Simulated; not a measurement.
Here is the system:

```
PbI2
1.0
    4.60808    -0.00274     0.07249
   -2.30641     4.00867    -0.06468
    0.11087    -0.05020     6.84160
Pb I
1 2
Direct
  0.00000   0.00000   0.00000
  0.32473   0.67160   0.27045
  0.67527   0.32840   0.72955
```

No spin polarisation.

All numbers come from DFT with PBE-D3(BJ), PAW potentials and a 420 eV plane-wave cutoff, without spin-orbit coupling, earlier PAW set. Γ-centred 8×8×5 mesh, Fermi–Dirac width 0.05 eV.

Question: Predict the pressure, electron mass and gap character.

Answer: The pressure (mean of the normal stresses, compression positive) is -0.10 GPa and the electron mass is 1.1 mₑ along k, 0.24 mₑ across (at A). The gap character is direct at X.

With I and Pb present, leaving out spin-orbit coupling can change the band edges. The cells carry an imposed strain or load. Masses are band curvatures over ±0.01 Å⁻¹ around the edge. Along k means along the line from Γ to the band edge. Whether these cells are dynamically stable was not tested. The cell was made from PbI₂ in the CdI2 type structure (space group P-3m1, No. 164) by this change: strain tensor (xx, yy, zz, yz, xz, xy) = (+1.07, +1.49, −1.88, −0.72, +1.59, −0.06) %.
